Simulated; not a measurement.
System: tetragonal perovskite PbTiO3. Method: PBEsol (plane waves, PAW).

Run with plane-wave cutoff 520 eV, 10×10×8 k mesh (along the axes of the cell as run), Fermi–Dirac smearing 0.01 eV, no spin polarisation, scalar-relativistic PAW data made under PBE.

Cell (measured lattice):

```cif
data_O3PbTi
_chemical_formula_sum 'Ti1 Pb1 O3'
_space_group_name_H-M_alt 'P4mm'
_space_group_IT_number 99
_space_group_name_Hall 'P 4 -2'
_cell_length_a 3.90400
_cell_length_b 3.90400
_cell_length_c 4.15200
_cell_angle_alpha 90.000
_cell_angle_beta 90.000
_cell_angle_gamma 90.000
loop_
_atom_site_label
_atom_site_type_symbol
_atom_site_symmetry_multiplicity
_atom_site_Wyckoff_symbol
_atom_site_fract_x
_atom_site_fract_y
_atom_site_fract_z
_atom_site_occupancy
Ti1 Ti 1 b 0.50000 0.50000 0.53652 1
Pb1 Pb 1 a 0.00000 0.00000 0.99549 1
O1 O 1 b 0.50000 0.50000 0.11059 1
O2 O 2 c 0.00000 0.50000 0.61570 1
```

Question: Estimate the band gap, smallest direct gap on the k points sampled and direct gap at Γ that the calculation returns.

Answer: 
* **band gap**: 1.69 eV
* **smallest direct gap on the k points sampled**: 2.12 eV
* **direct gap at Γ**: 3.12 eV

Note: cell and atoms aren't relaxed at this level (pressure -1.4 GPa).

Spin–orbit coupling is not included; with these elements it can move the gap by several tenths of an eV or more.

Computed values are for the static lattice.
